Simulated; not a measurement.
**SrTiO3, alloy series**

Start from SrTiO$_{3}$ in the cubic perovskite structure (space group Pm-3m, No. 221).

```
SrTiO3
1.0
    3.90695     0.00000     0.00000
    0.00000     3.90695     0.00000
    0.00000     0.00000     3.90695
Sr Ti O
1 1 3
Direct
  0.00000   0.00000   0.00000
  0.50000   0.50000   0.50000
  0.00000   0.50000   0.50000
  0.50000   0.50000   0.00000
  0.50000   0.00000   0.50000
```

The other end (x = 1) is CaTiO₃ in the cubic perovskite structure (space group Pm-3m, No. 221; a model cell): 11.43 Å³/atom, gap 2.33 eV.

Ca replaces a fraction x of Sr; each row is one arrangement (x, atoms in the cell, starting space group or random), fully relaxed.

Level of theory: r2SCAN (PAW; 500 eV plane waves; spin-orbit coupling left out).

Notes on the quantities. gap character: in this cell's own zone, which can be folded.

```tsv
change	gap character	mixing energy	shortest interatomic distance
base	–	–	1.953 Å
x(Ca) = 0.5, 10 atoms, P4/mmm (arrangement B)	indirect, Z → Γ	+2 meV/atom	1.939 Å
x(Ca) = 0.5, 10 atoms, P4/mmm (arrangement A)	indirect, M → Γ	0 meV/atom	1.913 Å
x(Ca) = 0.5, 10 atoms, Fm-3m	direct at Γ	+3 meV/atom	1.940 Å
```

Each cell is one ordered arrangement of few atoms, which overstates ordering effects compared with a random alloy. Stability against distortions was not tested. The final runs are not spin-polarised. Many cubic perovskites are stable only at high temperature; tilts and polar distortions were not tested. k-point labels follow each cell's own Brillouin zone.
